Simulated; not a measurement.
GaN, pressure series

Take GaN in the wurtzite structure (space group P6_3mc, No. 186) as the base.

```xyz
4
Lattice="3.2186 0.0000 0.0000 -1.6093 2.7874 0.0000 0.0000 0.0000 5.2435" Properties=species:S:1:pos:R:3 pbc="T T T"
Ga     1.6093     0.9291     0.0051
Ga     0.0000     1.8583     2.6268
N      1.6093     0.9291     3.2732
N      0.0000     1.8583     0.6514
```

Cell and atoms are relaxed at each pressure.

Method: Kohn–Sham DFT with the PBE functional, run with PAW and 420 eV plane waves, no SOC, earlier PAW set.

| case | band gap | width of the top valence band | lattice parameter a |
|---|---|---|---|
| base | 1.71 eV | 2.67 eV | 3.219 Å |
| pressure −2 GPa | 1.63 eV | 2.63 eV | 3.231 Å |
| pressure −1 GPa | 1.67 eV | 2.65 eV | [?] |
| pressure 0.9 GPa | 1.74 eV | 2.68 eV | [?] |
| pressure 2.1 GPa | 1.79 eV | 2.70 eV | 3.206 Å |
| pressure 4.5 GPa | 1.87 eV | 2.75 eV | 3.192 Å |
| pressure 9 GPa | 2.02 eV | 2.82 eV | 3.168 Å |
| pressure 15 GPa | 2.20 eV | 2.92 eV | [?] |
| pressure 22.5 GPa | 2.40 eV | 3.03 eV | 3.108 Å |
| pressure 30 GPa | 2.58 eV | 3.13 eV | 3.081 Å |

Q: Complete the table.

A: 
- pressure −1 GPa, lattice parameter a: 3.225 Å
- pressure 0.9 GPa, lattice parameter a: 3.213 Å
- pressure 15 GPa, lattice parameter a: 3.140 Å

Load acts through the strain it causes; cell and atoms are relaxed under it. Whether these cells are dynamically stable was not tested. Tetrahedral semiconductors of this kind turn to denser phases somewhere between about 1 and 50 GPa; those were not computed, so compressed cells here can lie past the real transition.
